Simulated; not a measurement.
## CaTiO3: alloy series

Take CaTiO₃ in the cubic perovskite structure (space group Pm-3m, No. 221; a = 3.8522 Å; a model cell) as the base.

The other end (x = 1) is BaTiO3 in the cubic perovskite structure (space group Pm-3m, No. 221): 12.74 Å³/atom, gap 2.17 eV; this end may not be an ambient phase.

Ba replaces a fraction x of Ca; each row is one arrangement (x, atoms in the cell, starting space group or random), fully relaxed.

Computed with r2SCAN, no SOC.

Notes on the quantities. gap character: in this cell's own zone, which can be folded.

| case | density | band gap | gap character |
|---|---|---|---|
| base | 3.95 g/cm³ | 2.33 eV | – |
| x(Ba) = 0.5, 10 atoms, P4/mmm (arrangement A) | 5.07 g/cm³ | 2.24 eV | indirect, M → Γ |
| x(Ba) = 0.5, 10 atoms, Fm-3m | 5.06 g/cm³ | 2.24 eV | direct at Γ |
| x(Ba) = 0.5, 10 atoms, P4/mmm (arrangement B) | 5.07 g/cm³ | 2.23 eV | indirect, Z → Γ |

Each cell is one ordered arrangement of few atoms, which overstates ordering effects compared with a random alloy. No phonon test of stability was made. The final runs are not spin-polarised. Many cubic perovskites are stable only at high temperature; tilts and polar distortions were not tested. This is not the structure that BaTiO3 has at room temperature and ambient pressure. k-point labels follow each cell's own Brillouin zone.
